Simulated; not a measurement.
Consider WN (space group P-6m2, No. 187; a = 2.8429 Å, c = 2.8751 Å).

Method: PBEsol (PAW; 420 eV plane waves; no SOC), earlier PAW set.

One change was made to it. Results:

The density shrinks by 9.30 g/cm³ (16.33 g/cm³ → 7.03 g/cm³); the c/a ratio falls by 0.041 (1.011 → 0.970).

Question: Which change produced these results?
A. N → Sb
B. W → Ta
C. W → Cr

Answer: C, W → Cr. For comparison, the density in the other runs: W → Ta gives 15.23 g/cm³; N → Sb gives 13.09 g/cm³.

Whether these cells are dynamically stable was not tested. As relaxed here, WSb is a hypothetical phase, not in the database extracts checked. CrN normally has the rock-salt structure, with magnetic moments on Cr, so the density given here is not that of ordinary CrN; whether this form has been made was not checked. Seeded moments were not kept for W → Cr. The final runs are not spin-polarised. An odd electron count without spin: CrN, WN and WSb. This is not the structure that TaN has at room temperature and ambient pressure.
